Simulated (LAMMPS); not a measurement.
An MD run on ZnSe (zinc blende) with 75 % of Zn sites Cd, a cell 120 Å long along the (001) normal (4000 atoms) with 61 % of it melted and the whole then held at 1180 K and zero normal pressure.

Level of theory: classical MD, pair style sw, file CdTeZnSeHgS0.sw (LAMMPS).

**Question.** What does the simulation give for the interface speed (growth positive), the direction?

**Answer.** interface speed (growth positive): 2.2 ± 0.1 m/s; direction: the crystal grows.

Caution: the random arrangement on this lattice is imposed, and need not be a phase that exists in equilibrium. Caution: a real solid solution like this one melts over a range of temperatures, with solid and melt differing in composition, and loses its more volatile elements when open.
